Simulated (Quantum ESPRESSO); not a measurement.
## Input and output of a self-consistent single point for InN (P6_3mc, 4 atoms in the cell) (Quantum ESPRESSO)

Method: PBE, GBRV 1.5 ultrasoft (PBE) pseudopotentials (plane waves; Quantum ESPRESSO).

The input file:

```fortran
&CONTROL
    calculation = 'scf'
    prefix = 'scf'
    outdir = './tmp/'
    pseudo_dir = './'
    verbosity = 'high'
    tprnfor = .true.
    tstress = .true.
/
&SYSTEM
    ibrav = 4
    A = 3.50481668
    C = 5.65861000
    nat = 4
    ntyp = 2
    ecutwfc = 40
    ecutrho = 200
    occupations = 'smearing'
    smearing = 'gaussian'
    degauss = 0.0147
/
&ELECTRONS
    conv_thr = 1.0d-10
    mixing_beta = 0.7
/
ATOMIC_SPECIES
In   114.8180  in_pbe_v1.4.uspp.F.UPF
N     14.0070  n_pbe_v1.2.uspp.F.UPF
ATOMIC_POSITIONS {crystal}
In    0.66666667    0.33333333    0.50048000
In    0.33333333    0.66666667    0.00048000
N     0.66666667    0.33333333    0.87952000
N     0.33333333    0.66666667    0.37952000
K_POINTS {automatic}
11 11 6  0 0 0
```

The program printed (abridged):

```
     G-vector sticks info
     --------------------
     sticks:   dense  smooth     PW     G-vecs:    dense   smooth      PW
     Sum         595     499    151                19375    13933    2345

     bravais-lattice index     =            4
     lattice parameter (alat)  =       6.6231  a.u.
     unit-cell volume          =     406.2259 (a.u.)^3
     number of atoms/cell      =            4
     number of atomic types    =            2
     number of electrons       =        36.00
     number of Kohn-Sham states=           22
     kinetic-energy cutoff     =      40.0000  Ry
     charge density cutoff     =     200.0000  Ry
     scf convergence threshold =      1.0E-10
     mixing beta               =       0.7000
     number of iterations used =            8  plain     mixing
     Exchange-correlation= SLA  PW   PBE  PBE
                           (   1   4   3   4   0   0   0)

     crystal axes: (cart. coord. in units of alat)
               a(1) = (   1.000000   0.000000   0.000000 )
               a(2) = (  -0.500000   0.866025   0.000000 )
               a(3) = (   0.000000   0.000000   1.614524 )

     reciprocal axes: (cart. coord. in units 2 pi/alat)
               b(1) = (  1.000000  0.577350 -0.000000 )
               b(2) = (  0.000000  1.154701  0.000000 )
               b(3) = (  0.000000 -0.000000  0.619378 )

     ./in_pbe_v1.4.uspp.F.UPF
     Pseudo is Ultrasoft + core correction, Zval = 13.0
     Using radial grid of  889 points,  6 beta functions with:
     Q(r) pseudized with  6 coefficients,  rinner =    1.400   1.400   1.400
                                                       1.400   1.400

     ./n_pbe_v1.2.uspp.F.UPF
     Pseudo is Ultrasoft + core correction, Zval =  5.0
     Using radial grid of  729 points,  4 beta functions with:
     Q(r) pseudized with  8 coefficients,  rinner =    0.900   0.900   0.900

     atomic species   valence    mass     pseudopotential
     In               13.00   114.81800     In( 1.00)
     N                 5.00    14.00700     N ( 1.00)

     12 Sym. Ops. (no inversion) found ( 6 have fractional translation)

     point group C_6v (6mm)
     there are  6 classes
   Cartesian axes

     site n.     atom                  positions (alat units)
         1        In     tau(   1) = (   0.5000000   0.2886751   0.8080369  )
         2        In     tau(   2) = (  -0.0000000   0.5773503   0.0007750  )
         3        N      tau(   3) = (   0.5000000   0.2886751   1.4200060  )
         4        N      tau(   4) = (  -0.0000000   0.5773503   0.6127441  )

   Crystallographic axes

     site n.     atom                  positions (cryst. coord.)
         1        In     tau(   1) = (  0.6666667  0.3333333  0.5004800  )
         2        In     tau(   2) = (  0.3333333  0.6666667  0.0004800  )
         3        N      tau(   3) = (  0.6666667  0.3333333  0.8795200  )
         4        N      tau(   4) = (  0.3333333  0.6666667  0.3795200  )

     number of k points=    64  Gaussian smearing, width (Ry)=  0.0147
                       cart. coord. in units 2pi/alat
        k(    1) = (   0.0000000   0.0000000   0.0000000), wk =   0.0027548
        k(    2) = (   0.0000000   0.0000000   0.1032296), wk =   0.0055096
        k(    3) = (   0.0000000   0.0000000   0.2064592), wk =   0.0055096
   [... 61 lines left out ...]

     Dense  grid:    19375 G-vectors     FFT dimensions: (  30,  30,  50)

     Smooth grid:    13933 G-vectors     FFT dimensions: (  27,  27,  48)

     Initial potential from superposition of free atoms

     starting charge      33.0000, renormalised to      36.0000

     Self-consistent Calculation

     iteration #  1     ecut=    40.00 Ry     beta= 0.70
     Davidson diagonalization with overlap

---- Real-time Memory Report at c_bands before calling an iterative solver
           102 MiB given to the printing process from OS
            59 MiB allocation reported by mallinfo(arena+hblkhd)
------------------
     ethr =  1.00E-02,  avg # of iterations =  3.0

     total energy              =    -304.99748354 Ry
     estimated scf accuracy    <       4.46121375 Ry

     iteration #  2     ecut=    40.00 Ry     beta= 0.70
     Davidson diagonalization with overlap

---- Real-time Memory Report at c_bands before calling an iterative solver
           153 MiB given to the printing process from OS
            77 MiB allocation reported by mallinfo(arena+hblkhd)
------------------
     ethr =  1.00E-02,  avg # of iterations =  2.0

     total energy              =    -306.44060800 Ry
     estimated scf accuracy    <       3.56795433 Ry

     iteration #  3     ecut=    40.00 Ry     beta= 0.70
     Davidson diagonalization with overlap

---- Real-time Memory Report at c_bands before calling an iterative solver
           157 MiB given to the printing process from OS
            77 MiB allocation reported by mallinfo(arena+hblkhd)
------------------
     ethr =  9.91E-03,  avg # of iterations =  2.0

     total energy              =    -307.17734040 Ry
     estimated scf accuracy    <       0.12764514 Ry

   [... 6 blocks of this kind left out ...]

     iteration # 10     ecut=    40.00 Ry     beta= 0.70
     Davidson diagonalization with overlap

---- Real-time Memory Report at c_bands before calling an iterative solver
           160 MiB given to the printing process from OS
            80 MiB allocation reported by mallinfo(arena+hblkhd)
------------------
     ethr =  3.99E-12,  avg # of iterations =  2.2

     total energy              =    -307.19996102 Ry
     estimated scf accuracy    <          1.0E-10 Ry

     iteration # 11     ecut=    40.00 Ry     beta= 0.70
     Davidson diagonalization with overlap

---- Real-time Memory Report at c_bands before calling an iterative solver
           161 MiB given to the printing process from OS
            80 MiB allocation reported by mallinfo(arena+hblkhd)
------------------
     ethr =  2.83E-13,  avg # of iterations =  2.5

     End of self-consistent calculation

          k = 0.0000 0.0000 0.0000 (  1761 PWs)   bands (ev):

    -4.9831  -4.8333  -3.4405  -3.4250  -3.4250  -3.3473  -3.3473  -3.1154
    -3.1154  -2.9550  -2.9550  -1.2397   4.0430   9.0756   9.0756   9.8171
     9.9752   9.9972   9.9972  12.8897  16.9604  19.2438

     occupation numbers
     1.0000   1.0000   1.0000   1.0000   1.0000   1.0000   1.0000   1.0000
     1.0000   1.0000   1.0000   1.0000   1.0000   1.0000   1.0000   0.9945
     0.9234   0.8985   0.8985   0.0000   0.0000   0.0000

          k = 0.0000 0.0000 0.1032 (  1755 PWs)   bands (ev):

    -4.9629  -4.8242  -3.4241  -3.4241  -3.3659  -3.3565  -3.3565  -3.1002
    -3.1002  -2.9619  -2.9619  -1.5013   4.4397   8.8595   9.1356   9.1356
     9.9339   9.9339  10.8770  12.8763  16.8988  19.2440

     occupation numbers
     1.0000   1.0000   1.0000   1.0000   1.0000   1.0000   1.0000   1.0000
     1.0000   1.0000   1.0000   1.0000   1.0000   1.0000   1.0000   1.0000
     0.9573   0.9573   0.0000   0.0000   0.0000   0.0000

   [... 62 blocks of this kind left out ...]

     the Fermi energy is    10.1772 ev

!    total energy              =    -307.19996102 Ry
     estimated scf accuracy    <          5.1E-13 Ry
     smearing contrib. (-TS)   =      -0.00006343 Ry
     internal energy E=F+TS    =    -307.19989760 Ry

     The total energy is F=E-TS. E is the sum of the following terms:
     one-electron contribution =     -77.63784267 Ry
     hartree contribution      =      69.76501977 Ry
     xc contribution           =     -86.58401019 Ry
     ewald contribution        =    -212.74306451 Ry

     convergence has been achieved in  11 iterations

     Forces acting on atoms (cartesian axes, Ry/au):

     atom    1 type  1   force =     0.00000000    0.00000000   -0.00009558
     atom    2 type  1   force =     0.00000000    0.00000000   -0.00009558
     atom    3 type  2   force =     0.00000000   -0.00000000    0.00009558
     atom    4 type  2   force =     0.00000000    0.00000000    0.00009558

     Total force =     0.000191     Total SCF correction =     0.000000

          total   stress  (Ry/bohr**3)                   (kbar)     P=       76.25
   0.00052013   0.00000000   0.00000000           76.51        0.00        0.00
   0.00000000   0.00052013   0.00000000            0.00       76.51        0.00
   0.00000000   0.00000000   0.00051473            0.00        0.00       75.72

   JOB DONE.
```

The run converged in 11 iterations.

The starting cell comes from a database of computed structures (which also holds hypothetical and non-ambient phases and stackings), without a prior relaxation at this level. Its lattice was rescaled by a random factor within 2.5 % of one. With a pressure of about 8 GPa the cell is away from its equilibrium volume at this level. The run gives no clean gap (levels at the Fermi energy touch, overlap or are partly filled at this smearing), which alone does not show that the compound is a metal.

Cost on one core of a shared machine: roughly 80 s.
